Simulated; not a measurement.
ZrS2, response to strain

Start from ZrS₂ in the CdI2 type structure (space group P-3m1, No. 164; layered, stacked along the Cartesian z axis).

```yaml
crystal:
  lattice:
    - [3.63482, 0.00000, 0.00000]
    - [-1.81741, 3.14785, 0.00000]
    - [0.00000, 0.00000, 5.71960]
  atoms:
    - { symbol: Zr, position: [0.00000, 0.00000, 0.00000] }
    - { symbol: S, position: [0.33333, 0.66667, 0.25534] }
    - { symbol: S, position: [0.66667, 0.33333, 0.74466] }
```

Cartesian axes are those of the cell as printed.

Strains are applied to the cell and any free atomic positions relax.

Method: PBE-D3(BJ), no spin-orbit coupling.

Notes on the quantities. energy relative to the base: free energy F.

```tsv
uniaxial strain ε_zz (%)	energy relative to the base (meV/atom)
0	0.0
0.5	0.1
1	0.3
2	?
2.5	1.7
```

Q: Fit ΔE = Aε² + Bε³ (ε in %) to the rows shown and predict the withheld row.

A: Least squares on the printed values gives A = 0.330 and B = -0.023 meV/atom (largest residual 0.0 meV/atom); this predicts 1.1 meV/atom, and the run gives 1.1 meV/atom, in agreement.

Whether these cells are dynamically stable was not tested.
